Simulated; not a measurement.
Step 2 of the relaxation of Si vacancy + 4 H in alpha quartz, charge 0: positions (Å) and forces (eV/Å). Calculation: PBE, PAW (plane waves to 420 eV). Γ-point k-points, no spin polarisation. The relaxation began from host sites, with small random moves. Other starts of this defect can end lower.

```
246
Lattice="15.0634 0.0000 0.0000 -7.5317 13.0453 0.0000 0.0000 0.0000 16.5285" Properties=species:S:1:pos:R:3:forces:R:3 pbc="T T T"
Si     2.3942     0.0127     3.6732   -0.4988   -0.1042   -0.1058
Si     1.3526     2.2770    -0.0567    1.3280    1.2044    0.0519
O     -1.1507     3.3349     3.1343   -1.0324   -0.0280    0.4818
O      0.4380     1.7108     1.1201   -0.1736   -0.8817    0.8616
O      1.3978     1.1250     4.3607    0.4415   -0.1933    0.0554
O      0.8255     3.6542     4.8174    1.0162   -0.5562    1.0911
O      3.3383     0.6968     2.5436    0.0871    0.1824   -0.0749
O      2.8163     2.5576     0.6657   -0.5937   -0.0687   -0.4754
Si    -1.2014     2.0727     7.3470    0.1292   -0.2012    0.1760
Si     2.3906     0.0000     9.1897    0.0860   -0.0514   -0.2492
Si     1.3207     2.2673     5.5230   -0.0767   -0.0779   -0.1053
O     -1.0784     3.2352     8.4809    0.0889    0.1151    0.0384
O      0.2502     1.8015     6.6558   -0.0616    0.0574    0.0148
O      1.4356     1.1134     9.8905    0.0408   -0.1589   -0.1165
O      0.8246     3.6516    10.3073    0.1524   -0.1472    0.2157
O      3.3469     0.6896     8.0532   -0.2207   -0.1958    0.2448
O      2.7635     2.5437     6.2163   -0.0673   -0.0536   -0.0238
Si    -1.1931     2.0662    12.8600    0.0130    0.3004   -0.0313
Si     2.4163    -0.0057    14.6644    0.2385   -0.3766    0.1456
Si     1.3193     2.2715    11.0215   -0.1927    0.2159    0.0127
O     -1.0606     3.2305    13.9948    0.0092   -0.1287   -0.0231
O      0.2455     1.7996    12.1568    0.0652   -0.0064   -0.0793
O      1.4843     1.1141    15.3660   -0.2159    0.1224   -0.2932
O      0.8602     3.7019    15.8377   -0.0610   -0.5955   -0.0003
O      3.3602     0.6877    13.5381   -0.0569   -0.2299    0.0556
O      2.7593     2.5429    11.7158   -0.0165    0.0400    0.0190
Si    -3.7080     6.4249     1.8325   -0.0405   -0.1513    0.1994
Si    -0.0941     4.3641     3.7546    0.0938    2.0615   -1.6906
Si    -1.1982     6.6268    -0.0006    0.2246   -0.3476    0.2764
O     -3.5740     7.5843     2.9696    0.0260    0.1024    0.0497
O     -2.2658     6.1525     1.1388    0.1120    0.0463   -0.1983
O     -1.0492     5.5061     4.4238    0.2790   -0.3735   -0.1827
O     -1.6866     8.0378     4.8246   -0.0956    0.1204   -0.1092
O      0.8383     5.0841     2.5574   -1.0427   -1.8599    1.4628
O      0.2478     6.8929     0.7023   -0.1384    0.0093   -0.0917
Si    -3.7125     6.4257     7.3479   -0.1355    0.0967    0.1271
Si    -0.1138     4.3500     9.1845   -0.3112   -0.0098   -0.1893
Si    -1.1973     6.6673     5.5432    0.1691    0.0768   -0.1570
O     -3.5930     7.5921     8.4788   -0.0039    0.0476    0.0467
O     -2.2674     6.1803     6.6577   -0.0978   -0.1100    0.1370
O     -1.0760     5.4614     9.8892    0.1518   -0.2095   -0.1331
O     -1.6846     8.0038    10.3152   -0.0898    0.0767   -0.1226
O      0.8224     5.0393     8.0447    0.0124    0.0132    0.0452
O      0.2439     6.9261     6.2432    0.0493    0.0774    0.0660
Si    -3.7112     6.4243    12.8460    0.0853    0.1672   -0.0102
Si    -0.1110     4.3518    14.6971   -0.0656   -0.0014    0.0322
Si    -1.1940     6.6215    11.0192   -0.0324    0.2413   -0.0767
O     -3.5900     7.5891    13.9794    0.1040    0.0080   -0.0198
O     -2.2720     6.1514    12.1392   -0.1074   -0.0616    0.1746
O     -1.0669     5.4578    15.3958   -0.1167    0.1352    0.0854
O     -1.6870     7.9960    15.8212   -0.0345    0.2052   -0.1283
O      0.8177     5.0361    13.5541    0.0671    0.0508   -0.1153
O      0.2443     6.9024    11.7212   -0.0278   -0.0550    0.0134
Si    -6.2269    10.7742     1.8381    0.2318    0.1162   -0.2489
Si    -2.6314     8.7094     3.6717   -0.1497   -0.2303    0.2504
Si    -3.7018    10.9740    -0.0013   -0.1844   -0.1494    0.0347
O     -6.0966    11.9414     2.9601    0.2135    0.2476    0.2834
O     -4.7808    10.5083     1.1242   -0.1773    0.0004    0.1256
O     -3.5953     9.8169     4.3734    0.0174    0.0329    0.0013
O     -4.1932    12.3636     4.8058   -0.1044    0.0782    0.0283
O     -1.6915     9.3908     2.5400    0.1602    0.1155   -0.0960
O     -2.2652    11.2407     0.6970    0.3089   -0.0104    0.2719
Si    -6.2128    10.7676     7.3440   -0.1277   -0.1177    0.2321
Si    -2.6349     8.7015     9.1843    0.3539   -0.1814   -0.1527
Si    -3.7120    10.9782     5.5117   -0.0278   -0.0645   -0.1670
O     -6.0882    11.9280     8.4777    0.0981    0.2094    0.1545
O     -4.7776    10.5009     6.6454    0.1245   -0.0227   -0.0852
O     -3.5743     9.8145     9.8892   -0.1390    0.0634   -0.0295
O     -4.1899    12.3611    10.3199   -0.0490    0.0568   -0.0557
O     -1.6806     9.3899     8.0469   -0.1617   -0.1728    0.1934
O     -2.2747    11.2399     6.2118    0.1985    0.0272    0.1296
Si    -6.2184    10.7595    12.8476    0.1598    0.1354    0.1499
Si    -2.6244     8.6927    14.6899   -0.2400    0.1293    0.0137
Si    -3.7042    10.9769    11.0156    0.0130   -0.0219    0.2068
O     -6.0874    11.9378    13.9695    0.0163    0.0033   -0.0261
O     -4.7742    10.5024    12.1488   -0.0152   -0.0467   -0.0576
O     -3.5811     9.8027    15.4040    0.1339   -0.1665   -0.1672
O     -4.1791    12.3484    15.8133   -0.1802    0.2703   -0.3185
O     -1.6782     9.3869    13.5585   -0.1269   -0.2341    0.1899
O     -2.2671    11.2360    11.7256   -0.0347    0.0542   -0.0393
Si     3.8367     2.0787     1.8324    0.0694   -0.2493   -0.1528
Si     7.4138    -0.0043     3.6716    0.3650    0.3640   -0.0575
Si     6.3361     2.2717     0.0044    0.0447    0.2220   -0.2183
O      3.9576     3.2319     2.9672    0.0326    0.1761    0.1383
O      5.2867     1.7967     1.1420   -0.2010   -0.0879    0.2109
O      6.4691     1.1172     4.3725   -0.0894    0.0144    0.0911
O      5.8543     3.6651     4.8067   -0.0064   -0.1839    0.0594
O      8.3690     0.6902     2.5407   -0.1361   -0.0346    0.0668
O      7.7713     2.5492     0.7079    0.0356    0.0543   -0.0668
Si     3.8297     2.0686     7.3565    0.1538    0.0329   -0.2671
Si     7.4187    -0.0066     9.1754   -0.2391    0.3038    0.0912
Si     6.3353     2.2725     5.5128    0.0309    0.2458   -0.3000
O      3.9598     3.2333     8.4805   -0.1771   -0.0640   -0.0239
O      5.2705     1.8063     6.6456   -0.1694   -0.0635    0.1105
O      6.4569     1.1157     9.8752    0.1294   -0.2485   -0.1564
O      5.8552     3.6560    10.3062   -0.1815    0.3550   -0.2006
O      8.3551     0.6935     8.0479    0.1185    0.0528   -0.0359
O      7.7739     2.5414     6.2152    0.1406    0.0477    0.0868
Si     3.8360     2.0679    12.8413   -0.0570    0.3203    0.1963
Si     7.4166     0.0054    14.6912    0.0621   -0.3251    0.0271
Si     6.3341     2.2802    11.0002    0.0821   -0.2925    0.2686
O      3.9610     3.2292    13.9848   -0.1857   -0.2472   -0.2559
O      5.2644     1.8048    12.1376    0.2838    0.0033   -0.1960
O      6.4692     1.1087    15.3981   -0.1427    0.1904    0.1035
O      5.8467     3.6583    15.8230    0.1102   -0.2493    0.1357
O      8.3626     0.6921    13.5628    0.0956    0.0742   -0.1197
O      7.7714     2.5368    11.7137   -0.0118   -0.0014   -0.0930
Si     1.3109     6.4168     1.8453    0.3761    0.8063   -0.7238
Si     4.9072     4.3518     3.6703   -0.1008   -0.1480    0.2454
Si     3.8184     6.6197     0.0072    0.1584   -0.0826   -0.2721
O      1.4378     7.5903     2.9586   -0.0744    0.1129    0.1190
O      2.7536     6.1408     1.1287   -0.2185    0.0141    0.1918
O      3.9430     5.4558     4.3785    0.0110   -0.0074    0.0571
O      3.3411     8.0002     4.7962   -0.0625   -0.0560    0.0974
O      5.8505     5.0442     2.5506    0.1515    0.1517   -0.2425
O      5.2623     6.8978     0.7002    0.1819   -0.0785    0.2011
Si     1.3192     6.4312     7.3601   -0.2038   -0.1682   -0.1325
Si     4.9036     4.3489     9.1740    0.2492    0.2010    0.1482
Si     3.8203     6.6196     5.5135    0.0346    0.0915   -0.1779
O      1.4468     7.5787     8.4937    0.0253    0.1446    0.1740
O      2.7466     6.1517     6.6447    0.1146   -0.0281   -0.0485
O      3.9479     5.4614     9.8826    0.0855   -0.0680   -0.0017
O      3.3361     8.0032    10.3197    0.1889   -0.1354    0.1762
O      5.8532     5.0378     8.0437   -0.0815   -0.0154    0.0896
O      5.2586     6.8935     6.2188   -0.0965    0.0188   -0.0705
Si     1.3079     6.4199    12.8559    0.1215   -0.1124   -0.1472
Si     4.9012     4.3417    14.6904    0.0783    0.1640    0.2195
Si     3.8325     6.6190    11.0223   -0.4605    0.0345    0.0583
O      1.4360     7.5777    13.9837   -0.0007    0.1482    0.1819
O      2.7504     6.1457    12.1555    0.1498    0.0379   -0.1792
O      3.9549     5.4573    15.3945   -0.1077    0.1299    0.1040
O      3.3397     8.0046    15.8290   -0.1426    0.0615   -0.1430
O      5.8510     5.0422    13.5721    0.0785    0.0439   -0.1891
O      5.2594     6.8966    11.7321    0.2108   -0.0240    0.0496
Si    -1.1965    10.7713     1.8420   -0.0394    0.0912   -0.2811
Si     2.3862     8.6908     3.6702    0.1283    0.0977    0.0740
Si     1.3060    10.9651    -0.0020    0.3553    0.2994   -0.0178
O     -1.0731    11.9414     2.9681   -0.1488   -0.2592   -0.1423
O      0.2441    10.5020     1.1286   -0.3191   -0.0786    0.2632
O      1.4376     9.8121     4.3744    0.0372   -0.2421   -0.1377
O      0.8359    12.3567     4.7982    0.0171   -0.1998    0.1269
O      3.3328     9.3719     2.5412    0.1117    0.1005   -0.1977
O      2.7513    11.2325     0.7084   -0.2980    0.0482   -0.2641
Si    -1.1922    10.7665     7.3391   -0.2661    0.0919    0.0100
Si     2.3994     8.6937     9.1925   -0.1907    0.1858   -0.0136
Si     1.3194    10.9658     5.5050   -0.1677    0.3378    0.0127
O     -1.0654    11.9312     8.4716   -0.0598   -0.0697   -0.0495
O      0.2365    10.4989     6.6318    0.2272   -0.0259   -0.1158
O      1.4432     9.8115     9.8936    0.0543   -0.1537   -0.1512
O      0.8199    12.3500    10.3139    0.0194    0.1638   -0.0315
O      3.3372     9.3840     8.0551   -0.0739   -0.1528    0.1118
O      2.7520    11.2375     6.2135    0.2486   -0.0764    0.2651
Si    -1.1994    10.7643    12.8583    0.1866    0.3089   -0.0060
Si     2.3887     8.6877    14.6927    0.1012    0.0831    0.0957
Si     1.3131    10.9782    11.0170   -0.2108   -0.3027    0.2925
O     -1.0668    11.9380    13.9837   -0.0694   -0.0753   -0.0546
O      0.2413    10.4985    12.1577    0.2077    0.0625   -0.2222
O      1.4416     9.8120    15.3938    0.0276   -0.2575   -0.1601
O      0.8333    12.3494    15.8157   -0.0234    0.0116    0.0153
O      3.3333     9.3764    13.5549    0.0311    0.0420   -0.0287
O      2.7505    11.2386    11.7194    0.2411    0.0335    0.1487
Si     8.8473     2.0764     1.8313   -0.0577   -0.0368    0.2202
Si    12.3975    -0.0216     3.6847   -0.7492   -1.0984    1.5950
Si    11.3136     2.2817    -0.0989   -1.2913   -0.3965    1.7679
O      8.9793     3.2382     2.9665   -0.2155   -0.0932   -0.0112
O     10.2865     1.8354     1.1430    0.8388    0.0801   -1.0105
O     11.4579     1.1148     4.3533    0.0599    0.1535    0.2484
O     10.8729     3.6513     4.7965    0.0785   -0.0581    0.2301
O     13.3487     0.5139     2.5461    1.4301    0.8034   -1.9536
O     12.7541     2.5994     0.5351    0.5735    1.0780   -0.9983
Si     8.8481     2.0788     7.3478   -0.1102   -0.2758   -0.1366
Si    12.4316     0.0050     9.1868    0.0159   -0.3189   -0.2491
Si    11.3513     2.2716     5.5058    0.0570   -0.0413   -0.0770
O      8.9780     3.2330     8.4799   -0.0571    0.0588    0.0544
O     10.2892     1.7986     6.6479    0.0367    0.0435   -0.0767
O     11.4808     1.1136     9.8831   -0.1084    0.2802    0.2758
O     10.8654     3.6571    10.3122    0.1710   -0.0486    0.1498
O     13.3789     0.6839     8.0521    0.0595    0.1612   -0.0728
O     12.7960     2.5338     6.2148   -0.1797    0.0103   -0.1866
Si     8.8414     2.0657    12.8414   -0.1705    0.1230    0.1533
Si    12.4250     0.0003    14.6785   -0.2582   -0.3123    0.9073
Si    11.3607     2.2834    11.0216   -0.2362   -0.2582   -0.1819
O      8.9482     3.2498    13.9574   -0.1379   -0.1249   -0.1301
O     10.2835     1.8110    12.1496    0.2019   -0.0542   -0.1117
O     11.3868     1.0969    15.3508    0.5884   -0.8206   -0.7259
O     10.8202     3.6658    15.7818    0.0209    0.1659   -0.1429
O     13.3766     0.6892    13.5669    0.0897    0.0499   -0.0647
O     12.7930     2.5416    11.7293    0.2508    0.0034    0.1632
Si     6.3392     6.4222     1.8341   -0.3675    0.0152   -0.0310
Si     9.9237     4.3431     3.6754    0.1698    0.2212   -0.3031
Si     8.8371     6.6297    -0.0027    0.2924    0.1020   -0.1251
O      6.4651     7.5810     2.9688   -0.0448   -0.0298   -0.0473
O      7.7725     6.1620     1.1272    0.0357   -0.1146    0.0320
O      8.9732     5.4586     4.3719   -0.0623    0.2135    0.2710
O      8.3624     8.0044     4.8083   -0.0811    0.1355   -0.1668
O     10.8755     5.0433     2.5470   -0.0724    0.0339    0.0084
O     10.2830     6.9013     0.7032   -0.1434   -0.0821   -0.1006
Si     6.3339     6.4276     7.3446    0.0244   -0.1878   -0.0709
Si     9.9269     4.3439     9.1837   -0.2978    0.3991    0.0519
Si     8.8519     6.6276     5.5101   -0.3985   -0.3025   -0.1997
O      6.4537     7.5874     8.4721    0.1359    0.2318    0.2159
O      7.7687     6.1529     6.6370    0.1688    0.0244   -0.0861
O      8.9670     5.4653     9.8873    0.1573   -0.2674   -0.1263
O      8.3543     8.0007    10.3157   -0.0559    0.1377   -0.0366
O     10.8627     5.0440     8.0549    0.1174    0.0530   -0.1225
O     10.2788     6.8996     6.2155    0.3324   -0.0230    0.1825
Si     6.3366     6.4171    12.8570    0.0647    0.2299    0.3278
Si     9.8863     4.3662    14.6534   -0.0337    0.0815    0.1826
Si     8.8489     6.6267    11.0203   -0.2788   -0.1558   -0.0584
O      6.4622     7.5919    13.9937   -0.0468   -0.2177   -0.2389
O      7.7792     6.1478    12.1570    0.0054    0.0381   -0.0531
O      8.9481     5.4723    15.3807   -0.0392    0.1146    0.0568
O      8.3644     8.0183    15.8233    0.0250   -0.0646    0.1101
O     10.8568     5.0494    13.5489    0.0463    0.0067   -0.1477
O     10.2843     6.8979    11.7120    0.2235    0.0561    0.1290
Si     3.8152    10.7573     1.8320    0.1248   -0.2314    0.2299
Si     7.4116     8.6926     3.6720    0.2111    0.0639    0.1503
Si     6.3264    10.9879    -0.0036    0.3062   -0.4695    0.5332
O      3.9199    11.8889     2.9941    0.0758    0.2851    0.2017
O      5.2612    10.5056     1.1324   -0.0231   -0.0495   -0.0244
O      6.4618     9.7962     4.3866   -0.0513    0.1014    0.1575
O      5.8263    12.3251     4.8316   -0.4309    0.4784   -0.3571
O      8.3593     9.3967     2.5490   -0.0621   -0.1387    0.0185
O      7.7695    11.2590     0.7069   -0.0824   -0.1408   -0.0580
Si     3.8225    10.7640     7.3612   -0.0497    0.1009   -0.4912
Si     7.4130     8.6994     9.1859   -0.0078   -0.2657   -0.1931
Si     6.3342    10.9554     5.5291   -0.0965   -0.0516   -0.2148
O      3.9427    11.9318     8.4786    0.1019    0.2571    0.2515
O      5.2633    10.4886     6.6592   -0.0214   -0.0978    0.1139
O      6.4565     9.8010     9.8883   -0.0770    0.1595    0.0968
O      5.8530    12.3527    10.3072    0.0214   -0.0511    0.1035
O      8.3627     9.3890     8.0594    0.0340    0.0154   -0.0294
O      7.7751    11.2379     6.2259   -0.0757    0.0255   -0.1132
Si     3.8274    10.7561    12.8476   -0.2179   -0.0792   -0.0215
Si     7.4109     8.7052    14.7013    0.0726   -0.1355   -0.1874
Si     6.3397    10.9707    11.0162   -0.1262   -0.0005   -0.1766
O      3.9491    11.9170    13.9821    0.2129    0.1308    0.0955
O      5.2658    10.4950    12.1409   -0.0258   -0.0100    0.0634
O      6.4610     9.8148    15.3990   -0.1339    0.2374    0.0731
O      5.8486    12.3714    15.8609   -0.8133    0.9282   -1.1028
O      8.3621     9.3895    13.5668   -0.0320   -0.0186   -0.0207
O      7.7777    11.2356    11.7170    0.0022    0.0346   -0.0207
H     -0.3894     1.8977     1.5604    1.5744    0.4197   -0.9416
H     -1.3416     1.3439     2.1811   -1.0774   -2.4879    1.5684
H     -1.2353     2.6825     2.4509    0.2856    1.0942    0.6723
H     -1.7884     2.2923     1.2613   -1.1220   -0.1992   -0.6354
```

The cell's energy here lies 3.94 eV above the relaxed end, reached after 17 steps.
